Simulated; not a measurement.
Consider NbB (space group Cmcm, No. 63; a = 3.277 Å, b = 8.692 Å, c = 3.152 Å; relaxed with 0.1 eV smearing). Axes: x, y, z lie along a, b, c of the conventional cell.

Calculations: PBEsol, no spin-orbit coupling.

For the base:

The pressure comes out as 0.0 GPa and the band gap is zero. The shortest interatomic distance comes out as 1.877 Å.

It is then changed as follows: tensor shear ε_xz = −0.67 % (engineering shear γ = -0.0134), atoms relaxed at fixed cell.

### Question
How does this affect the energy relative to the base?

### Answer
The energy increases by 1.6 meV/atom.

### Question
Predict the new pressure.

### Answer
The pressure (mean of the normal stresses, compression positive) is nearly the same (0.0 GPa against 0.1 GPa).

### Question
What happens to the band gap?

### Answer
The band gap remains zero.

### Question
Estimate the effect on the shortest interatomic distance.

### Answer
The shortest interatomic distance is still 1.877 Å.

The cells carry an imposed strain or load. Whether these cells are dynamically stable was not tested. All final runs are without spin polarisation.
